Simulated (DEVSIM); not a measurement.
System: Ru/Ta2O5/p-GaAs capacitor, at 300 K.

Layer 1 from the left is Ta2O5, thickness (nm) 14.0. Layer 2 from the left is GaAs, thickness (nm) 2100, Na (cm⁻³) 9.3e16.

Metal gate on the left, work function 4.7 eV. Fixed charge at the semiconductor interface 0 cm⁻² (in units of +e); no interface traps.

This is a model device: material constants are rounded textbook-type values typed into the input, and sizes, dopings and lifetimes were drawn at random. Values at 300 K.

Ta2O5: gap (eV) 4.4, affinity (eV) 3.3, permittivity 24. GaAs: gap (eV) 1.424, affinity (eV) 4.07, permittivity 12.9, Nc (cm⁻³) 4.7e17, Nv (cm⁻³) 9e18.

DEVSIM, 1D Poisson equation in equilibrium, Boltzmann statistics, complete ionisation; no quantum confinement or tunnelling. Metal contacts follow the ideal Schottky-Mott rule: no Fermi-level pinning, no interface dipoles.

Task: What does the simulation give for the flat-band voltage?

Result: flat-band voltage -0.68 V.
